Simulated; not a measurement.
This input is the reference run, ZrSiO4 (space group I4_1/amd, No. 141), computed with DFT with PBEsol, PAW potentials and a 420 eV plane-wave cutoff, without spin-orbit coupling:

Input:
```yaml
crystal:
  lattice:
    - [-3.3081518508, 3.3081518508, 2.9883375127]
    - [3.3081518508, -3.3081518508, 2.9883375127]
    - [3.3081518508, 3.3081518508, -2.9883375127]
  atoms:
    - { symbol: O, position: [0.13461213, 0.3189708642, 0.8156412659] }
    - { symbol: O, position: [0.61538787, 0.9310291358, 0.6843587341] }
    - { symbol: O, position: [0.2466704017, 0.9310291358, 0.3156412659] }
    - { symbol: O, position: [0.5033295983, 0.3189708642, 0.1843587341] }
    - { symbol: O, position: [0.6810291358, 0.86538787, 0.1843587341] }
    - { symbol: O, position: [0.0689708642, 0.7533295983, 0.6843587341] }
    - { symbol: O, position: [0.0689708642, 0.38461213, 0.3156412659] }
    - { symbol: O, position: [0.6810291358, 0.4966704017, 0.8156412659] }
    - { symbol: Si, position: [0.5, 0.5, 0] }
    - { symbol: Si, position: [0.25, 0.75, 0.5] }
    - { symbol: Zr, position: [0.75, 0.25, 0.5] }
    - { symbol: Zr, position: [0, 0, 0] }
basis: { ecutwfc: 420, ecutrho_ratio: 4, xc_grid: 2, fft_grid_basis: typed }
kpoints: { mp_grid: { grid: [6, 6, 6] } }
hamiltonian:
  xc: pbesol
  dispersion: none
  pseudopotentials: { kind: paw }
scf: { occupations: { method: fermi_dirac, width: 0.05 }, convergence: { dr2_threshold: 0.0000000012 } }
output: { forces: true, stress: true }
checkpoint: { write: state.ck, write_every: 1000 }
```

Q: Write the input for this change: uniaxial stress, 1 GPa compression along x; all other stress components relax to zero.

A: 
Input:
```yaml
crystal:
  lattice:
    - [-3.3081518508, 3.3081518508, 2.9883375127]
    - [3.3081518508, -3.3081518508, 2.9883375127]
    - [3.3081518508, 3.3081518508, -2.9883375127]
  atoms:
    - { symbol: O, position: [0.13461213, 0.3189708642, 0.8156412659] }
    - { symbol: O, position: [0.6153878699, 0.9310291358, 0.6843587341] }
    - { symbol: O, position: [0.2466704017, 0.9310291358, 0.3156412659] }
    - { symbol: O, position: [0.5033295983, 0.3189708642, 0.1843587341] }
    - { symbol: O, position: [0.6810291358, 0.8653878699, 0.1843587341] }
    - { symbol: O, position: [0.0689708642, 0.7533295983, 0.6843587341] }
    - { symbol: O, position: [0.0689708642, 0.38461213, 0.3156412659] }
    - { symbol: O, position: [0.6810291358, 0.4966704017, 0.8156412659] }
    - { symbol: Si, position: [0.5, 0.5, 0] }
    - { symbol: Si, position: [0.25, 0.75, 0.5] }
    - { symbol: Zr, position: [0.75, 0.25, 0.5] }
    - { symbol: Zr, position: [0, 0, 0] }
basis: { ecutwfc: 420, ecutrho_ratio: 4, xc_grid: 2, fft_grid_basis: typed }
kpoints: { mp_grid: { grid: [6, 6, 6] } }
hamiltonian:
  xc: pbesol
  dispersion: none
  pseudopotentials: { kind: paw }
scf: { occupations: { method: fermi_dirac, width: 0.05 } }
relax: { f_tol: 0.005, max_steps: 50, cell: { stress_tol: 0.01, sigma_target: [1, 0, 0, 0, 0, 0] } }
output: { forces: true, stress: true }
checkpoint: { write: state.ck, write_every: 1000 }
```
This is the input that was run.

Load acts through the strain it causes; cell and atoms are relaxed under it. sigma_target is in GPa, compression positive, in the order xx, yy, zz, yz, xz, xy. Stability under load was not tested beyond the relaxation.
